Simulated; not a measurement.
Start of a relaxation of Rh-slab on cBN(111), H below, bare-slab (a run towards one local minimum of the spacing) (facing atoms over hollows or bridges; layers strained to one cell):

```yaml
crystal:
  lattice:
    - [2.54673, 0.00000, 0.00000]
    - [-1.27336, 2.20553, 0.00000]
    - [0.00000, 0.00000, 32.59300]
  atoms:
    - { symbol: N, position: [0.33333, 0.66667, 0.30835] }
    - { symbol: B, position: [0.66667, 0.33333, 0.32459] }
    - { symbol: N, position: [0.66667, 0.33333, 0.37276] }
    - { symbol: B, position: [0.00000, 0.00000, 0.38901] }
    - { symbol: N, position: [0.00000, 0.00000, 0.43718] }
    - { symbol: B, position: [0.33333, 0.66667, 0.45342] }
    - { symbol: H, position: [0.33333, 0.66667, 0.27613] }
    - { symbol: Rh, position: [0.00000, 0.00000, 0.52246] }
    - { symbol: Rh, position: [0.66667, 0.33333, 0.58959] }
    - { symbol: Rh, position: [0.33333, 0.66667, 0.65673] }
    - { symbol: Rh, position: [0.00000, 0.00000, 0.72386] }
```

Calculation: PBE+D3(BJ) (plane waves to 420 eV, PAW). Scalar-relativistic, without spin–orbit coupling. Its k-point mesh 18×18×1, Fermi–Dirac width 0.05 eV. A dipole correction is on.

Held fixed: the whole cell; x and y of atoms 10, 11 are held; free forces relaxed under 0.012 eV/Å.

### Question
What does it relax into, and how much energy is released?

### Answer
The energy falls by 0.255 eV, and the end has space group P3m1, which the start had and the run cannot lower; the largest move of an atom within the cell is 0.218 Å (Rh8).

```yaml
crystal:
  lattice:
    - [2.54673, 0.00000, 0.00000]
    - [-1.27336, 2.20553, 0.00000]
    - [0.00000, 0.00000, 32.59300]
  atoms:
    - { symbol: N, position: [0.33333, 0.66667, 0.31078] }
    - { symbol: B, position: [0.66667, 0.33333, 0.32671] }
    - { symbol: N, position: [0.66667, 0.33333, 0.37377] }
    - { symbol: B, position: [0.00000, 0.00000, 0.39058] }
    - { symbol: N, position: [0.00000, 0.00000, 0.43762] }
    - { symbol: B, position: [0.33333, 0.66667, 0.45540] }
    - { symbol: H, position: [0.33333, 0.66667, 0.27882] }
    - { symbol: Rh, position: [0.00000, 0.00000, 0.51577] }
    - { symbol: Rh, position: [0.66667, 0.33333, 0.58589] }
    - { symbol: Rh, position: [0.33333, 0.66667, 0.65499] }
    - { symbol: Rh, position: [0.00000, 0.00000, 0.72376] }
```
